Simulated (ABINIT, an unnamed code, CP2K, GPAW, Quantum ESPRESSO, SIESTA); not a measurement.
**One structure in several programs: K3Al (Pm-3m, 4 atoms in the cell)**

Self-consistent single point.

```xyz
4
Lattice="5.7719 0.0000 0.0000 0.0000 5.7719 0.0000 0.0000 0.0000 5.7719" Properties=species:S:1:pos:R:3 pbc="T T T"
K      0.0000     2.8859     2.8859
K      2.8859     0.0000     2.8859
K      2.8859     2.8859     0.0000
Al     0.0000     0.0000     0.0000
```

All programs got the same cell, k-point mesh and kind of occupations (in the unnamed code's words: kpoints.mp_grid.grid = 5 5 5; scf.occupations.method = fermi_dirac; scf.occupations.width = 0.05 eV); potentials, basis and cutoffs are each program's usual ones.

```json
[
 {"code": "unnamed code", "model": "PBEsol, PAW files made with PBE", "pressure (GPa)": "-0.41", "k-points": "10", "cutoff": "default"},
 {"code": "GPAW", "model": "PBEsol, GPAW PAW datasets PBEsol (made by gpaw-setup)", "pressure (GPa)": "-0.42", "k-points": "10", "cutoff": "600 eV"},
 {"code": "Quantum ESPRESSO", "model": "PBEsol, PseudoDojo standard norm-conserving (PBESOL) pseudopotentials", "pressure (GPa)": "-0.41", "k-points": "10", "cutoff": "75 Ry"},
 {"code": "CP2K", "model": "PBEsol, GPW, DZVP-MOLOPT-SR-GTH basis, GTH-PBE potentials (GTH_POTENTIALS)", "pressure (GPa)": "-0.18", "k-points": "63", "cutoff": "grid 500 Ry"},
 {"code": "SIESTA", "model": "GGA PBEsol, numerical atomic orbitals DZP, PseudoDojo PBEsol standard norm-conserving potentials (rewritten from UPF to PSML)", "pressure (GPa)": "-0.14", "k-points": "63", "cutoff": "grid 300 Ry"},
 {"code": "ABINIT", "model": "PBEsol, norm-conserving pseudopotentials (PseudoDojo nc-sr-04 PBEsol standard)", "pressure (GPa)": "-0.41", "k-points": "10", "cutoff": "1007 eV"}
]
```

The spread over the programs that give each value: pressure within 0.28 GPa.

The starting cell comes from a database of computed structures (which also holds hypothetical and non-ambient phases and stackings), without a prior relaxation at this level.

Task: Why do the programs differ, and what cannot be compared?

Result: Differences of this kind can come from the potentials, where these differ, and from what each basis and cutoff leave unconverged. The zero of total energies and Fermi levels follows the potentials and each program's conventions, so they are not compared here. CP2K and SIESTA use small atom-centred bases, whose incompleteness enters pressures, forces and empty levels differently from a plane-wave cutoff. The unnamed code's pressure is given at a fixed set of plane waves, as the other plane-wave codes print theirs. The programs reduce the same mesh by symmetry to different extents, which changes the work and not the result.

Left out of this page: Elk and FLEUR (not drawn, or without a comparable value).

The unnamed code is a quantum-chemistry and plane-wave program.

Keys are those of the unnamed code.
